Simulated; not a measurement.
**Short convergence ladders for a (001) slab of Sr(ZnSb)2 (cut from a parent of space group no. 164; 5 atoms in the cell)**

```yaml
crystal:
  lattice:
    - [4.49932, 0.00000, 0.00000]
    - [-2.24966, 3.89653, 0.00000]
    - [0.00000, 0.00000, 19.65089]
  atoms:
    - { symbol: Sr, position: [0.00000, 0.00000, 0.50000] }
    - { symbol: Zn, position: [0.66667, 0.33333, 0.64378] }
    - { symbol: Zn, position: [0.33333, 0.66667, 0.35622] }
    - { symbol: Sb, position: [0.33333, 0.66667, 0.60682] }
    - { symbol: Sb, position: [0.66667, 0.33333, 0.39318] }
```

Base method: LDA (PW92), default PAW files made with PBE (plane waves).

Base settings: basis.ecutwfc = 420 eV; kpoints.mp_grid.grid = 8 8 1; hamiltonian.xc = lda; hamiltonian.pseudopotentials = {kind: paw} (the program's default PAW files); scf.occupations.method = fermi_dirac; scf.occupations.width = 0.1 eV.

The count of work is k-points × plane waves × bands × iterations; it is no time. Core times come from one kind of shared machine, to one figure; runs under 30 s give none.

**The k-point mesh**

Only quantities that move along the ladder and can be compared are tabulated.

```tsv
kpoints.mp_grid.grid	free energy less the last step's (meV/atom)	largest difference of a force vector from the last step's (eV/Å)	count of work / last
2 2 1	431.18	0.903	0.067
3 3 1	96.99	0.224	0.10
4 4 1	32.85	0.087	0.12
5 5 1	12.78	0.028	0.15
6 6 1	5.59	0.015	0.20
7 7 1	2.76	0.005	0.30
8 8 1	1.39	0.004	0.33
9 9 1	0.77	0.002	0.40
10 10 1	0.42	0.001	0.53
12 12 1	0.14	0.000	0.63
14 14 1	0.04	0.000	0.80
16 16 1	0.00	0.000	1.0
```

Coarsest kpoints.mp_grid.grid that holds the free energy within 2 meV/atom of the last step, with all finer ones: 8 8 1, at 0.33 of the last step's count of work; the step before is off by 2.8 meV/atom.

Coarsest kpoints.mp_grid.grid that holds the forces within 0.01 eV/Å of the last step, with all finer ones: 7 7 1, at 0.30 of the last step's count of work; the step before is off by 0.015 eV/Å.

**The depth of the relaxed slab**

On a (001) slab of Sr(ZnSb)2 (cut from a parent of space group no. 164; 10 atoms in the cell), and deeper slabs.

In this ladder: relax = atoms; relax.f_tol = 0.02 eV/Å.

Surface energy = (E_slab − N e_bulk)/2A, with e_bulk from the bulk crystal on its finest mesh (261 k-points); the bulk crystal is held at its starting structure, unrelaxed at this level, while the slabs' atoms relax and can change the layer spacing. This mismatch per atom, and that of the differing meshes, grows with N.

The mesh stays at the base's, so the ladder's end is converged at best in this setting alone.

Only quantities that move along the ladder and can be compared are tabulated.

| atoms | surface energy (J/m²) | relaxation steps | core time / last (rough) |
|---|---|---|---|
| 10 | 0.378 | 6 | 0.2 |
| 15 | 0.352 | 6 | 0.3 |
| 20 | 0.326 | 9 | 1 |

Smallest size that holds the surface energy within 0.02 J/m²: not settled: the last two steps still differ by 0.025 J/m², over half the tolerance, so the ladder does not show it. A nearly constant fall with each added layer is the mark of a mismatch per atom between slab and bulk reference, not of a true change of the surface with depth; deeper slabs alone would not cure it.

On the base run: the starting cell comes from a database of computed structures (which also holds hypothetical and non-ambient phases and stackings), without a prior relaxation at this level. The slab is cut from that crystal, and its faces are unrelaxed. Its lattice was rescaled by up to half a per cent.

Keys are those of the program.
